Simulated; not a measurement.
## AgCl: pressure series

Base system: AgCl in the rock salt structure (space group Fm-3m, No. 225; a = 5.6115 Å).

Cell and atoms are relaxed at each pressure.

The values are results of PBE, without spin-orbit coupling, not measurements.

```csv
pressure (GPa),volume per atom (Å³/atom)
-2,23.339
-1,22.666
0,22.087
1.8,21.246
4.2,20.369
18,17.498
30,?
45,14.982
60,14.143
```

Problem. Fit the third-order Birch–Murnaghan form P(V) = (3B₀/2)[(V₀/V)^(7/3) − (V₀/V)^(5/3)]·[1 + (3/4)(B₀′ − 4)((V₀/V)^(2/3) − 1)] (squares taken in P) to the rows shown and predict the withheld row.

Solution. Least squares on the printed values gives V₀ = 22.089 Å³/atom, B₀ = 42.3 GPa, B₀′ = 5.2; this predicts 16.133 Å³/atom, and the run gives 16.137 Å³/atom, 0.004 higher.

Load acts through the strain it causes; cell and atoms are relaxed under it. Whether these cells are dynamically stable was not tested. No other phases were tried under pressure.
